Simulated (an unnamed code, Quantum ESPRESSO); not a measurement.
An unnamed-code input for a self-consistent single point of MgSn5 (R32, 6 atoms in the cell) (DFT, PBEsol, plane waves, PAW files made with PBE):

Unnamed-code input:
```yaml
# MgSn5
crystal:
  lattice:
    - [2.842647, 1.641203, 5.562021]
    - [-2.842647, 1.641203, 5.562021]
    - [0.000000, -3.282407, 5.562021]
  atoms:
    - { symbol: Mg, position: [0.500000, 0.500000, 0.500000] }
    - { symbol: Sn, position: [0.660532, 0.339468, 0.000000] }
    - { symbol: Sn, position: [0.000000, 0.660532, 0.339468] }
    - { symbol: Sn, position: [0.339468, 0.000000, 0.660532] }
    - { symbol: Sn, position: [0.166389, 0.166389, 0.166389] }
    - { symbol: Sn, position: [0.833611, 0.833611, 0.833611] }
kpoints:
  mp_grid:
    grid: [4, 4, 4]
hamiltonian:
  xc: pbesol
  pseudopotentials:
    paw: { folder: ./paw }
    kind: paw
scf:
  occupations:
    method: fermi_dirac
    width: 0.1 eV
output:
  forces: true
  eigenvalues: true
  stress: true
```

Task: Translate this input to Quantum ESPRESSO.

Result: This is the input that was run; spellings and numerical settings could be chosen otherwise.

```fortran
&control
  calculation = 'scf'
  prefix = 'run'
  outdir = './work'
  pseudo_dir = './'
  tprnfor = .true.
  tstress = .true.
/
&system
  ibrav = 5
  A = 6.458348784
  cosAB = 0.61253457497
  nat = 6
  ntyp = 2
  ecutwfc = 40
  ecutrho = 200
  occupations = 'smearing'
  smearing = 'fermi-dirac'
  degauss = 0.0073499
/
&electrons
  conv_thr = 1.0d-10
  mixing_beta = 0.7
/
ATOMIC_SPECIES
Mg    24.3050  mg_pbesol_v1.4.uspp.F.UPF
Sn   118.7100  sn_pbesol_v1.4.uspp.F.UPF
ATOMIC_POSITIONS alat
Mg    0.000000000    0.000000000    1.291821142
Sn    0.290733678    0.004676846    0.861214094
Sn   -0.149417106    0.249444328    0.861214094
Sn   -0.141316571   -0.254121174    0.861214094
Sn    0.000000000    0.000000000    0.429889656
Sn    0.000000000    0.000000000    2.153752628
K_POINTS automatic
4 4 4  0 0 0
```

Basis, cutoffs, solver keys and any potentials are the target program's own. This input uses DFT, PBEsol, plane waves, GBRV 1.5 ultrasoft (PBESOL) pseudopotentials.

The starting cell comes from a database of computed structures (which also holds hypothetical and non-ambient phases and stackings), without a prior relaxation at this level. Its lattice was rescaled by a random factor within 2.5 % of one.
